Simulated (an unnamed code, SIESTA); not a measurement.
# a sheet of PtS₂ (3 atoms in the cell) computed with different codes at matched settings

Self-consistent single point.

```xyz
3
Lattice="3.4347 0.0000 0.0000 -1.7174 2.9746 0.0000 0.0000 0.0000 16.7926" Properties=species:S:1:pos:R:3 pbc="T T T"
Pt    -0.0552    -0.0018     8.3937
S      0.0291     1.9580     9.7704
S      1.7434     1.0184     7.0249
```

Shared settings, as the unnamed code writes them: kpoints.mp_grid.grid = 8 8 1; magnetization.spin_orbit = true; scf.occupations.method = gaussian; scf.occupations.width = 0.02 Ry. Potentials and cutoffs stand in the table.

```csv
code,model,largest force (eV/Å),cutoff
SIESTA,"GGA PBE with spin-orbit coupling, numerical atomic orbitals DZP, PseudoDojo PBE fully relativistic norm-conserving potentials (rewritten from UPF to PSML)",1.386,grid 300 Ry
unnamed code,"PBE with spin-orbit coupling, default PAW files",1.359,default
```

Size of the force on each atom (eV/Å): Sizes of forces hide their directions.

| code | Pt1 | S2 | S3 |
|---|---|---|---|
| SIESTA | 1.386 | 0.889 | 0.849 |
| unnamed code | 1.359 | 1.011 | 0.966 |

The spread over the programs that give each value: largest force within 0.027 eV/Å.

SIESTA uses small atom-centred bases, whose incompleteness enters pressures, forces and empty levels differently from a plane-wave cutoff.

The starting cell was generated: these elements placed on a structure prototype, without a prior relaxation; it need not be a known phase or ordering of this composition. Its atoms were displaced at random.

Keys are those of the unnamed code.
